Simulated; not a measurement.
# Ni$_{2}$Ge (space group P6_3/mmc, No. 194; non-magnetic; a cell from a computed database, its experimental status unchecked)

```
Ni2Ge
1.0
    3.98011     0.00000     0.00000
   -1.99006     3.44688     0.00000
    0.00000     0.00000     5.03817
Ni Ge
4 2
Direct
  0.66667   0.33333   0.25000
  0.33333   0.66667   0.75000
  0.00000   0.00000   0.00000
  0.00000   0.00000   0.50000
  0.66667   0.33333   0.75000
  0.33333   0.66667   0.25000
```

The values are results of r2SCAN, scalar-relativistic without spin-orbit coupling, earlier PAW set, not measurements. k-mesh 14×14×9 (Γ-centred); smearing 0.05 eV (Fermi–Dirac).

```json
{
 "volume_per_atom": "11.52 Å³",
 "density": "9.13 g/cm³",
 "band_gap": "zero",
 "total_energy": "-5331.392 eV/atom (σ→0; compares only within this code and set-up)"
}
```

Stability against distortions was not tested. Starting moments died away, wholly or in part, for the base; another magnetic solution may exist. All final runs are without spin polarisation.
